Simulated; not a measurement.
We consider SnSe (Fm-3m, No. 225; start mp-2693; another space group than a measured phase of this formula), described by G0W0@HSE06 (hard PAW, contour deformation).

The same calculation (at the PBEsol cell, 26.104 Å³/atom) with different numerical settings; throughout: k mesh 2×2×2:

```
run  response cutoff (eV)  empty bands  quasiparticle gap on the mesh (eV)  quasiparticle gap at Γ (eV)  rough time
---  --------------------  -----------  ----------------------------------  ---------------------------  ----------
1                     100          218                               1.238                        7.195   40 core-s
2                     150          400                               1.164                        7.223   70 core-s
3                     200          616                               1.129                        7.235  100 core-s
4                     250          861                               1.110                        7.245  4 core-min
5                     300         1132                               1.100                        7.254  7 core-min
```

In the column quasiparticle gap on the mesh (eV) the first row differs from the last by +0.138 and the next to last by +0.010.

The last row is no converged limit: other settings stay fixed. The 2×2×2 mesh is coarse, also for the hybrid's exchange, so the gaps themselves can be off by more than the changes between rows, and the smallest gap can lie between mesh points. Read the rows only for the effect of the response cutoff and the empty bands.

Spin–orbit coupling is not included.

Note: filled d or f shells below the valence bands can shift G0W0 gaps through exchange with them, which wasn't tested here. Note: GW on a hybrid start was not checked against another program.

A start named mp-… is a Materials Project structure, which can be a computed phase never made.

The program is an electronic-structure code.
